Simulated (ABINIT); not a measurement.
# A self-consistent single point of Pt₃Ti (P1, 4 atoms in the cell) with ABINIT

Method: PBE, norm-conserving pseudopotentials (PseudoDojo nc-sr-05 PBE standard) (plane waves; ABINIT).

Input as run:

```
# Pt3Ti, PseudoDojo nc-sr-05 PBE standard
pp_dirpath "./"
pseudos "Ti.upf, Pt.upf"
acell 3.9200000000 3.9200000000 3.9200000000 Angstrom
rprim
         1.0000000000    0.0000000000    0.0000000000
         0.0000000000    1.0000000000    0.0000000000
         0.0000000000    0.0000000000    1.0000000000
natom 4
ntypat 2
znucl 22 78
typat 1 2 2 2
xred
         0.9937020000    0.0137430000    0.0128030000
         0.0102210000    0.4885020000    0.4920370000
         0.4883600000    0.0102460000    0.4928190000
         0.5077170000    0.4875090000    0.0023410000
ecut 42
occopt 7
tsmear 0.1 eV
nband 42
kptopt 1
ngkpt 5 5 5
nshiftk 1
shiftk 0 0 0
nstep 80
tolvrs 1.0e-11
prtwf 0
prtden 0
enunit 1
```

Output, abridged:

```
 Symmetries : space group P1 (#  1); Bravais aP (primitive triclinic)

 -outvars: echo values of preprocessed input variables --------
            acell      7.4077264409E+00  7.4077264409E+00  7.4077264409E+00 Bohr
             ecut      4.20000000E+01 Hartree
           enunit           1
              ixc     -101130
         kptrlatt        5    0    0      0    5    0      0    0    5
          kptrlen      3.70386322E+01
            natom           4
            nband          42
            ngfft          45      45      45
             nkpt          63
            nstep          80
             nsym           1
           ntypat           2
           occopt           7
          spgroup           1
           tolvrs      1.00000000E-11
           tsmear      3.67493254E-03 Hartree
            typat      1  2  2  2
             xred      9.9370200000E-01  1.3743000000E-02  1.2803000000E-02
                       1.0221000000E-02  4.8850200000E-01  4.9203700000E-01
                       4.8836000000E-01  1.0246000000E-02  4.9281900000E-01
                       5.0771700000E-01  4.8750900000E-01  2.3410000000E-03
            znucl       22.00000   78.00000

== DATASET  1 ==================================================================

 Real(R)+Recip(G) space primitive vectors, cartesian coordinates (Bohr,Bohr^-1):
 R(1)=  7.4077264  0.0000000  0.0000000  G(1)=  0.1349942  0.0000000  0.0000000
 R(2)=  0.0000000  7.4077264  0.0000000  G(2)=  0.0000000  0.1349942  0.0000000
 R(3)=  0.0000000  0.0000000  7.4077264  G(3)=  0.0000000  0.0000000  0.1349942
 Unit cell volume ucvol=  4.0649463E+02 bohr^3
 Angles (23,13,12)=  9.00000000E+01  9.00000000E+01  9.00000000E+01 degrees

 getcut: wavevector=  0.0000  0.0000  0.0000  ngfft=  45  45  45
         ecut(hartree)=     42.000   => boxcut(ratio)=   2.03600

12 -101130 2 -1 1586                          pspcod,pspxc,lmax,lloc,mmax
     nproj     2     2     2     0

12 -101130 3 -1 1374                          pspcod,pspxc,lmax,lloc,mmax
     nproj     2     2     2     2

   6.22398998E+03                                ecore*ucvol(ha*bohr**3)

_setup2: Arith. and geom. avg. npw (full set) are    5283.432    5283.423

--- !BeginCycle
solver: {iscf: 7, nstep: 80, nline: 4, wfoptalg: 0, }
tolerances: {tolvrs: 1.00E-11, }
...

     iter   Etot(hartree)      deltaE(h)  residm     vres2
 ETOT  1  -450.62184772405    -4.506E+02 3.365E-01 1.773E+03
 ETOT  2  -450.13482396785     4.870E-01 7.390E-02 7.319E+03
 ETOT  3  -451.23857841119    -1.104E+00 2.288E-02 7.302E+01
 ETOT  4  -451.24927184443    -1.069E-02 3.206E-02 2.660E+01
 ETOT  5  -451.25315159786    -3.880E-03 6.279E-03 1.709E+00
 ETOT  6  -451.25330852739    -1.569E-04 1.241E-02 7.355E-01
   [... 3 lines left out ...]
 ETOT 10  -451.25342618792    -5.165E-08 2.114E-03 6.338E-06
 ETOT 11  -451.25342618900    -1.074E-09 8.555E-04 4.642E-08
 ETOT 12  -451.25342618900    -7.162E-12 1.006E-03 6.011E-09
 ETOT 13  -451.25342618901    -4.093E-12 4.603E-04 1.748E-10
 ETOT 14  -451.25342618901     1.705E-12 5.458E-04 2.427E-12

 At SCF step   14       vres2   =  2.43E-12 < tolvrs=  1.00E-11 =>converged.

 Cartesian components of stress tensor (hartree/bohr^3)
  sigma(1 1)= -2.32843048E-04  sigma(3 2)= -7.18424954E-07
  sigma(2 2)= -2.39965410E-04  sigma(3 1)=  2.70726431E-06
  sigma(3 3)= -2.07658637E-04  sigma(2 1)=  4.25093978E-05

 ----iterations are completed or convergence reached----

 reduced coordinates (array xred) for    4 atoms
       0.993702000000      0.013743000000      0.012803000000
       0.010221000000      0.488502000000      0.492037000000
       0.488360000000      0.010246000000      0.492819000000
       0.507717000000      0.487509000000      0.002341000000
 cartesian forces (eV/Angstrom) at end:
    1      0.12795923872501    -0.41213330122908    -0.35186227441421
    2     -0.75210874196546     0.82921119351201     0.42030002751746
    3      0.64952144066143    -1.23147595608276     0.41759412318232
    4     -0.02537193742098     0.81439806379984    -0.48603187628557
 frms,max,avg= 6.2934200E-01 1.2314760E+00   1.554E-06  1.086E-06  9.550E-07 e/A
 length scales=  7.407726440912  7.407726440912  7.407726440912 bohr
              =  3.920000000000  3.920000000000  3.920000000000 angstroms
 Fermi (or HOMO) energy (eV) =  15.95655   Average Vxc (eV)= -13.99078
 Eigenvalues (   eV  ) for nkpt=  63  k points:
 kpt#   1, nband= 42, wtk=  0.00800, kpt=  0.0000  0.0000  0.0000 (reduced coord)
 -83.21993  -83.18846  -83.17931  -42.22217  -37.53103  -37.51843  -37.50569  -37.34117
 -37.33361  -37.32816  -37.18707  -37.18430  -37.17848  -18.45674  -18.45183  -18.44962
   5.86214    8.65479    9.00917    9.02222    9.28054    9.31806    9.33018   12.33890
  12.36439   12.41760   14.21569   14.23348   15.36880   15.91081   15.92046   15.93805
  17.11527   17.20329   17.58890   17.65761   17.75958   17.90831   17.92751   17.93790
  24.10229   24.11645
 prteigrs : prtvol=0 or 1, do not print more k-points.

--- !EnergyTerms
comment             : Components of total free energy in Hartree
kinetic             :  1.35145771822464E+02
hartree             :  7.13809632850404E+01
xc                  : -8.01245107378071E+01
Ewald energy        : -3.40570914575903E+02
psp_core            :  1.53113708987818E+01
local_psp           : -2.77094844083827E+02
non_local_psp       :  2.46990154497907E+01
internal            : -4.51253147941460E+02
'-kT*entropy'       : -2.78247546445049E-04
total_energy        : -4.51253426189006E+02
total_energy_eV     : -1.22792301981692E+04
band_energy         : -3.54736875494492E+01
...

-Cartesian components of stress tensor (GPa)         [Pressure=  6.6733E+00 GPa]
- sigma(1 1)= -6.85047782E+00  sigma(3 2)= -2.11367883E-02
- sigma(2 2)= -7.06002492E+00  sigma(3 1)=  7.96504526E-02
- sigma(3 3)= -6.10952701E+00  sigma(2 1)=  1.25066945E+00

 Calculation completed.
```

The run converged in 14 iterations.

The starting cell has typed, rounded lattice constants, without a prior relaxation at this level. Its atoms were displaced at random from the sites of space group no. 221. Spin polarisation is off. With a pressure of about 7 GPa the cell is away from its equilibrium volume at this level. Forces in this geometry exceed 1 eV/Å.

Cost on one core of a shared machine: roughly 9 min.
